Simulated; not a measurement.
Consider BaZrO3 in the cubic perovskite structure (space group Pm-3m, No. 221; a = 4.227 Å). Axes: x, y, z lie along the cube axes.

Level of theory: PBE (plane waves to 420 eV, PAW, no SOC).

For the base:

```
Item               Result
---------------  --------
Volume per atom  15.11 Å³
```

One thing is altered: biaxial strain −1.80 %, plane normal [001], relaxed out of plane (Cartesian); in-plane vectors clamped, the third vector and the atoms free.

Predict the new volume per atom.

The volume per atom falls by 0.39 Å³, from 15.11 Å³ to 14.72 Å³.

What happens to the energy relative to the base?

The energy increases by 11 meV/atom.

What does the calculation give for the in-plane stress after the change?

The mean in-plane stress (compression positive) comes out as +6.5 GPa.

Stability against distortions was not tested.

The program is a first-principles code.
